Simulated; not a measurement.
The parent structure is Na2S in the anti-fluorite structure (space group Fm-3m, No. 225; a = 6.501 Å). Axes: x, y, z lie along the cube axes.

Method: PBEsol (PAW; 420 eV plane waves; no spin-orbit coupling).

Base values:

```
Property                Value
-------------  --------------
Band gap              2.43 eV
Electron mass  0.28 mₑ (at Γ)
```

One thing is altered: biaxial strain −0.83 %, plane normal [111], relaxed out of plane (Cartesian); in-plane vectors clamped, the third vector and the atoms free.

**Question.** What does the calculation give for the ratio −ε⊥/ε∥ after the change?

**Answer.** The ratio −ε⊥/ε∥ is 0.67.

**Question.** What does the calculation give for the in-plane stress after the change?

**Answer.** The mean in-plane stress (compression positive) comes out as +0.5 GPa.

**Question.** What happens to the band gap?

**Answer.** The band gap goes up by 0.02 eV to 2.45 eV.

**Question.** Estimate the effect on the electron mass.

**Answer.** The electron mass is still 0.28 mₑ (at Γ).

Masses are band curvatures over ±0.01 Å⁻¹ around the edge. No phonon test of stability was made.
